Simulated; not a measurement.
Step 3 of the relaxation of In on the Al site in wurtzite AlN, charge 0: positions (Å) and forces (eV/Å). Computed with PBE, PAW (plane waves to 420 eV). 2×2×2 shifted k-points, no spin polarisation. The relaxation began from host sites, with small random moves. Other starts of this defect can end lower.

```
96
Lattice="9.3908 0.0000 0.0000 0.0000 10.8435 0.0000 0.0000 0.0000 10.0363" Properties=species:S:1:pos:R:3:forces:R:3 pbc="T T T"
In     0.0022     1.8150     5.0073   -0.0079   -0.0219   -0.0431
Al     0.0005     3.6513     2.4518   -0.0091    0.0429   -0.1383
Al     1.5938     0.8881     2.4541    0.0380   -0.0349   -0.1347
Al     1.5733     4.5633     4.9954    0.1802    0.0895    0.0361
N      0.0029     1.8101     1.9158   -0.0227   -0.0010    0.0654
N     -0.0025     3.8140     4.3310    0.0110   -0.0993    0.0711
N      1.7229     0.8052     4.3335   -0.0597    0.0866    0.0312
N      1.5841     4.5343     1.8847   -0.0282   -0.0305    0.0314
Al    -0.0013     1.8087    10.0212    0.0398   -0.0172   -0.0223
Al     0.0004     3.6377     7.5630    0.0592    0.1538    0.0844
Al     1.5817     0.8921     7.5623    0.1966   -0.0907    0.0748
Al     1.5782     4.5329    10.0217    0.0244    0.0030   -0.0165
N     -0.0006     1.8075     7.1407    0.0404    0.0608   -0.1558
N      0.0019     3.6384     9.4677   -0.0200   -0.0771   -0.0443
N      1.5835     0.8931     9.4659   -0.0916    0.0451   -0.0161
N      1.5624     4.5230     6.9144   -0.0775   -0.0785   -0.0073
Al     0.0021     7.2399     4.9964    0.0001   -0.0462    0.0065
Al     0.0023     9.0345     2.4918    0.0287   -0.0200   -0.0157
Al     1.5721     6.3347     2.4894    0.0298    0.0224    0.0282
Al     1.5959     9.9087     4.9954    0.0766   -0.1552    0.0368
N      0.0022     7.2271     1.8954   -0.0007    0.0186   -0.0055
N      0.0053     9.0446     4.4089   -0.0634    0.0633   -0.0337
N      1.5819     6.3597     4.4044   -0.0738   -0.0377   -0.0319
N      1.5707     9.9183     1.8840   -0.0475    0.0350    0.0277
Al     0.0023     7.2318    10.0162   -0.0017   -0.0075   -0.0032
Al     0.0019     9.0426     7.5042   -0.0032   -0.0370   -0.0105
Al     1.5662     6.3316     7.5064    0.0387    0.0539   -0.0046
Al     1.5700     9.9248    10.0200    0.0310   -0.0120    0.0079
N      0.0010     7.2345     6.9109   -0.0044   -0.0192   -0.0069
N      0.0019     9.0376     9.4159   -0.0133   -0.0069    0.0012
N      1.5689     6.3340     9.4172   -0.0182   -0.0085    0.0164
N      1.5747     9.9416     6.9135   -0.1080    0.0729    0.0273
Al     3.1558     1.7994     4.9969    0.1076    0.0607    0.0472
Al     3.1319     3.6174     2.4887    0.0172   -0.0031    0.0154
Al     4.7021     0.9073     2.4919   -0.0768   -0.0022    0.0241
Al     4.6965     4.5110     4.9974   -0.0534    0.0523    0.0128
N      3.1478     1.8179     1.8841   -0.0266    0.0006    0.0295
N      3.1236     3.6142     4.4084   -0.0444   -0.0288   -0.0138
N      4.6966     0.9020     4.4054    0.0355    0.0257   -0.0482
N      4.6957     4.5186     1.8941    0.0193   -0.0296   -0.0029
Al     3.1434     1.8138    10.0211    0.0203   -0.0162   -0.0162
Al     3.1275     3.6137     7.5043    0.0249    0.0154    0.0081
Al     4.6951     0.9051     7.5066    0.0189   -0.0908    0.0114
Al     4.6973     4.5176    10.0148   -0.0296    0.0137    0.0140
N      3.1268     1.8050     6.9159   -0.0889    0.0084   -0.0212
N      3.1312     3.6165     9.4158    0.0039    0.0102    0.0002
N      4.6963     0.9014     9.4154    0.0102    0.0449    0.0315
N      4.6940     4.5133     6.9099    0.0667   -0.0065    0.0073
Al     3.1466     7.2255     5.0018    0.0354    0.0485    0.0010
Al     3.1378     9.0310     2.4864    0.0117   -0.0151    0.0945
Al     4.6970     6.3215     2.4871    0.0039    0.0299    0.0247
Al     4.6999     9.9409     4.9944   -0.0578   -0.0590    0.0357
N      3.1385     7.2295     1.8903   -0.0171   -0.0207   -0.0298
N      3.1536     9.0123     4.4020   -0.0145    0.0493   -0.0362
N      4.6961     6.3123     4.4027    0.0278   -0.0683   -0.0144
N      4.6976     9.9443     1.8964    0.0305    0.0133   -0.0286
Al     3.1356     7.2290    10.0158    0.0085    0.0139   -0.0173
Al     3.1357     9.0328     7.5101    0.0752    0.0047   -0.0427
Al     4.6980     6.3182     7.5097   -0.0371    0.0501   -0.0148
Al     4.6982     9.9412    10.0185   -0.0106    0.0119   -0.0357
N      3.1373     7.2278     6.9138   -0.0302   -0.0371    0.0349
N      3.1378     9.0337     9.4189   -0.0163   -0.0057    0.0294
N      4.6965     6.3229     9.4200    0.0123   -0.0321    0.0134
N      4.6965     9.9413     6.9106    0.0180    0.0095    0.0096
Al     6.2378     1.8011     5.0003   -0.1669    0.0450    0.0661
Al     6.2598     3.6156     2.4906    0.0093    0.0628   -0.0195
Al     7.8028     0.8883     2.4568   -0.0331   -0.0190   -0.1487
Al     7.8142     4.5642     4.9999   -0.1134    0.0927   -0.0347
N      6.2497     1.8191     1.8818    0.0472   -0.0133    0.0651
N      6.2662     3.6143     4.4101    0.0721   -0.0284   -0.0065
N      7.6664     0.8083     4.3362    0.1274    0.0587   -0.0130
N      7.8084     4.5345     1.8837    0.0088   -0.0519    0.0237
Al     6.2504     1.8148    10.0211   -0.0473   -0.0296   -0.0604
Al     6.2679     3.6174     7.5026   -0.1205   -0.0520    0.0350
Al     7.8123     0.8936     7.5629   -0.2383   -0.1301    0.0715
Al     7.8143     4.5305    10.0181   -0.0077    0.0488    0.0575
N      6.2656     1.8045     6.9192    0.0890    0.0545   -0.0441
N      6.2602     3.6172     9.4151    0.0293   -0.0015   -0.0212
N      7.8076     0.8912     9.4656    0.1012    0.0721    0.0050
N      7.8327     4.5237     6.9176    0.0250   -0.0671   -0.0416
Al     6.2481     7.2241     5.0023   -0.0405    0.0382   -0.0128
Al     6.2576     9.0316     2.4914   -0.0310   -0.0556    0.0181
Al     7.8224     6.3351     2.4890   -0.0305   -0.0049    0.0003
Al     7.8007     9.9115     4.9928   -0.0494   -0.2011    0.0939
N      6.2561     7.2287     1.8901    0.0073    0.0173   -0.0110
N      6.2419     9.0106     4.4041    0.0609    0.0702   -0.0352
N      7.8135     6.3595     4.4022    0.0409   -0.0340    0.0219
N      7.8252     9.9180     1.8867    0.0222    0.0529    0.0344
Al     6.2579     7.2293    10.0154   -0.0012    0.0095    0.0027
Al     6.2592     9.0331     7.5084   -0.0670    0.0271   -0.0231
Al     7.8271     6.3305     7.5084   -0.0034    0.1121    0.0124
Al     7.8233     9.9251    10.0226   -0.0129   -0.0426   -0.0233
N      6.2577     7.2274     6.9142    0.0339   -0.0472    0.0241
N      6.2572     9.0332     9.4181    0.0174    0.0012    0.0308
N      7.8260     6.3346     9.4197    0.0009   -0.0299   -0.0230
N      7.8215     9.9434     6.9146    0.0843    0.0518   -0.0221
```

The cell's energy here lies 0.012 eV above the relaxed end, reached after 5 steps.
